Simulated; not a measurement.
**Short convergence ladders for a (001) slab of FeTe (cut from a parent of space group no. 129; 8 atoms in the cell)**

```yaml
crystal:
  lattice:
    - [3.64504, 0.00000, 0.00000]
    - [0.00000, 3.64504, 0.00000]
    - [0.00000, 0.00000, 24.12810]
  atoms:
    - { symbol: Fe, position: [0.50000, 0.50000, 0.36540], spin: 4.0 }
    - { symbol: Fe, position: [0.00000, 0.00000, 0.36540], spin: 4.0 }
    - { symbol: Te, position: [0.00000, 0.50000, 0.29012] }
    - { symbol: Te, position: [0.50000, 0.00000, 0.44069] }
    - { symbol: Fe, position: [0.50000, 0.50000, 0.63459], spin: 4.0 }
    - { symbol: Fe, position: [0.00000, 0.00000, 0.63459], spin: 4.0 }
    - { symbol: Te, position: [0.00000, 0.50000, 0.55930] }
    - { symbol: Te, position: [0.50000, 0.00000, 0.70988] }
```
(The spins are starting values, not results.)

Base method: LDA (PW92), default PAW files made with PBE (plane waves).

Base settings: basis.ecutwfc = 420 eV; kpoints.mp_grid.grid = 4 4 1; hamiltonian.xc = lda; hamiltonian.pseudopotentials = {kind: paw} (the program's default PAW files); magnetization.spin_polarized = true; scf.occupations.method = fermi_dirac; scf.occupations.width = 0.1 eV.

The count of work is k-points × plane waves × bands × iterations; it is no time. Core times come from one kind of shared machine, to one figure; runs under 30 s give none.

**The vacuum**

The mesh stays at the base's, so the ladder's end is converged at best in this setting alone.

Only quantities that move along the ladder and can be compared are tabulated.

These are the values that this program gave, and no reference: magnetic slabs can end in a higher state.

```tsv
vacuum between outermost atoms (Å)	free energy less the last step's (meV/atom)	largest difference of a force vector from the last step's (eV/Å)	net moment (μB/atom)	count of work / last
3.0	-25.45	0.201	1.002	0.35
4.0	-8.97	0.136	0.985	0.43
5.0	-2.01	0.050	0.979	0.46
6.0	-0.26	0.014	0.975	0.34
7.0	0.01	0.004	0.973	0.36
8.0	0.04	0.001	0.973	0.38
10.0	0.00	0.000	0.972	0.50
12.0	0.00	0.000	0.972	0.51
14.0	0.00	0.000	0.972	0.60
17.0	0.01	0.001	0.972	0.88
20.0	0.01	0.000	0.972	0.75
25.0	0.00	0.001	0.972	0.87
30.0	0.00	0.000	0.972	1.0
```

Smallest vacuum between outermost atoms (Å) that holds the net moment within 0.01 μB/atom of the last step, with all finer ones: 5.0; the step before is off by 0.012 μB/atom.

Smallest vacuum between outermost atoms (Å) that holds the free energy within 0.5 meV/atom of the last step, with all finer ones: 6.0, at 0.34 of the last step's count of work; the step before is off by 2.0 meV/atom.

Smallest vacuum between outermost atoms (Å) that holds the forces within 0.02 eV/Å of the last step, with all finer ones: 6.0, at 0.34 of the last step's count of work; the step before is off by 0.050 eV/Å.

**The k-point mesh**

Only quantities that move along the ladder and can be compared are tabulated.

The magnetic state is not the same in all runs (site moments differ, or a search went on to a lower state), so steps between rows are not convergence errors alone.

These are the values that this program gave, and no reference: magnetic slabs can end in a higher state.

| kpoints.mp_grid.grid | free energy less the last step's (meV/atom) | largest difference of a force vector from the last step's (eV/Å) | net moment (μB/atom) | count of work / last | core time / last (rough) |
|---|---|---|---|---|---|
| 2 2 1 | 77.99 | 0.834 | 0.784 | 0.047 | – |
| 3 3 1 | -13.44 | 0.456 | 1.131 | 0.038 | – |
| 4 4 1 | -7.71 | 0.064 | 0.972 | 0.077 | – |
| 5 5 1 | 2.82 | 0.072 | 0.944 | 0.071 | – |
| 6 6 1 | 0.82 | 0.033 | 0.961 | 0.13 | – |
| 7 7 1 | -1.30 | 0.030 | 0.971 | 0.13 | 0.2 |
| 8 8 1 | -0.33 | 0.013 | 0.968 | 0.19 | 0.1 |
| 9 9 1 | 0.43 | 0.006 | 0.966 | 0.19 | 0.1 |
| 11 11 1 | -0.11 | 0.005 | 0.962 | 0.27 | 0.2 |
| 12 12 1 | -0.12 | 0.004 | 0.965 | 0.36 | 0.3 |
| 14 14 1 | 0.07 | 0.001 | 0.964 | 0.46 | 0.4 |
| 17 17 1 | -0.02 | 0.001 | 0.964 | 0.58 | 0.4 |
| 20 20 1 | 0.00 | 0.001 | 0.964 | 0.85 | 0.8 |
| 23 23 1 | 0.00 | 0.000 | 0.964 | 1.0 | 1 |

Coarsest kpoints.mp_grid.grid that holds the net moment within 0.01 μB/atom of the last step, with all finer ones: 6 6 1, at 0.13 of the last step's count of work; the step before is off by 0.020 μB/atom.

Coarsest kpoints.mp_grid.grid that holds the forces within 0.01 eV/Å of the last step, with all finer ones: 9 9 1, at 0.19 of the last step's count of work and about 0.1 of the last step's time; the step before is off by 0.013 eV/Å.

Coarsest kpoints.mp_grid.grid that holds the free energy within 0.5 meV/atom of the last step, with all finer ones: 8 8 1, at 0.19 of the last step's count of work and about 0.1 of the last step's time; the step before is off by 1.3 meV/atom.

**The plane-wave cutoff**

The mesh stays at the base's, so the ladder's end is converged at best in this setting alone.

Only quantities that move along the ladder and can be compared are tabulated.

The magnetic state is not the same in all runs (site moments differ, or a search went on to a lower state), so steps between rows are not convergence errors alone.

These are the values that this program gave, and no reference: magnetic slabs can end in a higher state.

| basis.ecutwfc | free energy less the last step's (meV/atom) | largest difference of a force vector from the last step's (eV/Å) | net moment (μB/atom) | count of work / last | core time / last (rough) |
|---|---|---|---|---|---|
| 210 eV | 8112.01 | 0.309 | 1.186 | 0.15 | – |
| 250 eV | 1876.26 | 0.421 | 1.066 | 0.15 | – |
| 295 eV | 296.23 | 0.204 | 0.985 | 0.21 | – |
| 355 eV | 18.94 | 0.018 | 0.975 | 0.27 | – |
| 420 eV | 2.00 | 0.002 | 0.972 | 0.35 | – |
| 505 eV | 0.76 | 0.000 | 0.973 | 0.57 | 0.7 |
| 630 eV | 0.31 | 0.000 | 0.973 | 0.65 | 0.4 |
| 840 eV | 0.00 | 0.000 | 0.973 | 1.0 | 1 |

Coarsest basis.ecutwfc that holds the free energy within 5 meV/atom of the last step, with all finer ones: 420 eV, at 0.35 of the last step's count of work; the step before is off by 19 meV/atom.

Coarsest basis.ecutwfc that holds the net moment within 0.02 μB/atom of the last step, with all finer ones: 295 eV, at 0.21 of the last step's count of work; the step before is off by 0.093 μB/atom.

Coarsest basis.ecutwfc that holds the forces within 0.02 eV/Å of the last step, with all finer ones: 355 eV, at 0.27 of the last step's count of work; the step before is off by 0.20 eV/Å.

On the base run: the starting cell comes from a database of computed structures (which also holds hypothetical and non-ambient phases and stackings), without a prior relaxation at this level. The slab is cut from that crystal, and its faces are unrelaxed. Its lattice was rescaled by up to half a per cent. The magnetic order is the one reached from the typed start; others were not searched systematically. Without a gap this mesh is coarse (it stands for a supercell whose shortest in-plane vector is 15 Å).

Keys are those of the program.
